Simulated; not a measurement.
Start from LaBr3 in the ReO3 type structure (space group Pm-3m, No. 221; a = 5.885 Å; a hypothetical phase, not in the database extracts checked). Axes: x, y, z lie along the cube axes.

All numbers come from DFT with PBE, PAW potentials and a 420 eV plane-wave cutoff, spin-orbit coupling left out.

For the base:

- Pressure: -0.01 GPa
- Band gap: 3.38 eV

Modification: a pure shear with ε_xz = ε_zx = 0.0218, atoms relaxed at fixed cell.

**Question.** What does the calculation give for the pressure, energy relative to the base and band gap after the change?

**Answer.** The pressure (mean of the normal stresses, compression positive) is still -0.01 GPa; the energy grows by 1.0 meV/atom; the band gap falls by 0.02 eV, from 3.38 eV to 3.36 eV.

The cells carry an imposed strain or load. No phonon test of stability was made.
